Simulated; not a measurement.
Formation energies nitrides: r2SCAN from PBE

Each is the energy of the compound less that of its elements in their usual solids (graphite, black P, α-B, solid Br, I and Hg) or diatomic gases, per atom. Values in eV/atom. Rows that turn metallic or change their spin order or moment between the two levels are left out.

Computed with an electronic-structure code (plane waves, PAW), the program's default PAW set, cutoff 420 eV, 500 eV for r2SCAN. The structures are at rest with PBE; other levels are single points on them. Neutral cells; Fermi-Dirac smearing of at most 0.10 eV in the solids, energies taken to zero width. The lattices are those relaxed with PBE, so at other levels the solids can be strained, which adds to the spread. A dispersion term (D3(BJ), or D4 for r2SCAN) was computed beside these levels and is taken off wherever the name lacks it. No zero-point or thermal terms. The runs are scalar-relativistic, without spin-orbit coupling. No Hubbard U is applied. † marks rows with a model cell or a structure that isn't matched here to a measured phase.

| system | spin state with PBE | PBE | r2SCAN |
|---|---|---|---|
| 1. Hf2SiN (P6₃/mmc) † | solids without spin | -1.08 | -1.18 |
| 2. Zr2ZnN (P6₃/mmc) † | solids without spin | -0.97 | ___ |
| 3. HfScTaN3 (P3m1) † | solids without spin | -1.55 | -1.77 |
| 4. Ta2SnN (P6₃/mmc) † | solids without spin | -0.38 | -0.44 |
| 5. LaReN2 (P4/mmm) † | solids without spin | -0.88 | -1.06 |
| 6. Ta2GeN (P6₃/mmc) † | solids without spin | -0.52 | -0.58 |
| 7. HfN (rock salt) | solids without spin | -1.66 | -1.88 |
| 8. GaMo2N (P6₃/mmc) † | solids without spin | -0.15 | -0.20 |

Q: What does a linear fit of the r2SCAN value to the PBE value predict for the withheld row, and how well does it hold?

A: With x = the PBE value and y = the r2SCAN value, the seven complete rows give Σx = -6.22, Σy = -7.11, Σx² = 7.5362, Σxy = 8.5703. The slope is b = (nΣxy − ΣxΣy)/(nΣx² − (Σx)²) = 1.121 and the intercept a = (Σy − bΣx)/n = -0.020 eV/atom. The fitted rows themselves scatter about the line by 0.03 eV/atom (root mean square; median size 0.01), most for row 5 (-0.05). For row 2, x = -0.97 gives y = -0.020 + (1.121) × (-0.97) = -1.11 eV/atom. The run itself gives -1.07 eV/atom, so the line misses by 0.04 eV/atom.

The program is a first-principles code.
